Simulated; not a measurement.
# TiC: biaxial strain +1.06 %, plane normal [110], relaxed out of plane

Base system: TiC in the rock salt structure (space group Fm-3m, No. 225; a = 4.3330 Å; relaxed with 0.1 eV smearing). Axes: x, y, z lie along the cube axes.

One thing is altered: tensile biaxial strain of 1.06 % in the plane normal to [110], as in epitaxy on a mismatched substrate; the out-of-plane cell vector and the atoms relax.

The values are results of PBE, PAW, 420 eV (spin-orbit coupling left out), not measurements. k-mesh 23×23×23 (Γ-centred); smearing 0.1 eV (Fermi–Dirac).

The volume per atom grows by 0.16 Å³ (10.17 Å³ → 10.33 Å³) and the space group changes from Fm-3m (No. 225) to Immm (No. 71). The energy increases by 3.8 meV/atom and the pressure (mean of the normal stresses, compression positive) goes from zero to -3.7 GPa. The band gap stays zero and the out-of-plane strain amounts to -0.57 %. The ratio −ε⊥/ε∥ is 0.54 and the mean in-plane stress (compression positive) amounts to -5.5 GPa.

Final structure (turned so that z lies along the plane normal):

```yaml
crystal:
  lattice:
    - [0.00000, 0.00000, -3.04632]
    - [-1.54820, 2.18948, -1.52316]
    - [1.54820, 2.18948, -1.52316]
  atoms:
    - { symbol: C, position: [0.00000, 0.00000, 0.00000] }
    - { symbol: Ti, position: [0.50000, 0.50000, 0.50000] }
```

A biaxial case was relaxed in a doubled cell and then solved in the primitive one. Whether these cells are dynamically stable was not tested. The final runs are not spin-polarised.
